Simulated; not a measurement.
CsGeBr₃ (Pm-3m, No. 221, 5 atoms in the cell; start mp-570223): band gap by level of theory

No measured value is used here.

```
level (code)            value (eV)
-------------------  -------------
LDA                   [?]
PBEsol+SOC  0.19 (direct)
r²SCAN+SOC  0.36 (direct)
HSE06+SOC             [?]
PBE0                 1.46
r²SCAN0              1.53
```

Question: What belongs in the gaps?

Answer: 
- LDA, value (eV): 0.38
- HSE06+SOC, value (eV): 0.68 (direct)

Computed values are for a static lattice. Spin–orbit coupling is included only where a level's name says +SOC; with heavier elements it mostly lowers gaps and can invert bands.  Values are at the PBEsol cell of the ideal cubic perovskite, the high-temperature form, with Ge held by symmetry at the centre of its octahedron. At room temperature CsGeBr₃ is rhombohedral, with Ge off centre and a much wider gap. Cutoffs and k meshes differ between the levels. The program's density-functional and Hartree–Fock values are scalar-relativistic unless marked +SOC, with PAW data made under PBE.

A start named mp-… is a Materials Project structure, which need not be a measured phase.
